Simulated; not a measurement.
```
CELL_PARAMETERS angstrom
      3.21693     0.00000     0.00000
     -1.60846     2.78594     0.00000
      0.00000     0.00000    39.36489
ATOMIC_POSITIONS crystal
  Ga 0.00000 0.00000 0.99999
  N  0.00000 0.00000 0.05006
  Ga 0.66667 0.33333 0.06658
  N  0.66667 0.33333 0.11669
  Ga 0.33333 0.66667 0.13328
  N  0.33333 0.66667 0.18337
  Ga 0.00000 0.00000 0.20001
  N  0.00000 0.00000 0.25007
  Ga 0.33333 0.66667 0.26659
  N  0.33333 0.66667 0.31669
  Ga 0.66667 0.33333 0.33333
  N  0.66667 0.33333 0.38339
  Ga 0.33333 0.66667 0.39991
  N  0.33333 0.66667 0.45002
  Ga 0.00000 0.00000 0.46661
  N  0.00000 0.00000 0.51671
  Ga 0.66667 0.33333 0.53334
  N  0.66667 0.33333 0.58341
  Ga 0.00000 0.00000 0.59992
  N  0.00000 0.00000 0.65002
  Ga 0.33333 0.66667 0.66666
  N  0.33333 0.66667 0.71672
  Ga 0.00000 0.00000 0.73324
  N  0.00000 0.00000 0.78335
  Ga 0.66667 0.33333 0.79994
  N  0.66667 0.33333 0.85004
  Ga 0.33333 0.66667 0.86668
  N  0.33333 0.66667 0.91674
  Ga 0.66667 0.33333 0.93326
  N  0.66667 0.33333 0.98336
```

These are PBE (plane waves to 420 eV, PAW) values and carry that method's errors. Spin–orbit coupling is left out; PBE gaps are too small against experiment. Its k-point mesh 9×9×1, Fermi–Dirac width 0.01 eV.

Task: Which polytype is this, and how does it compare with the cubic form?

Result: GaN 15R (hcchc), stacking ACBABCBACABACBC, hexagonality 40 %, space group R3m (a stacking that need not occur in nature); -2.3 meV/atom against 3C, layer spacing over a = 0.8158 (ideal 0.8165).
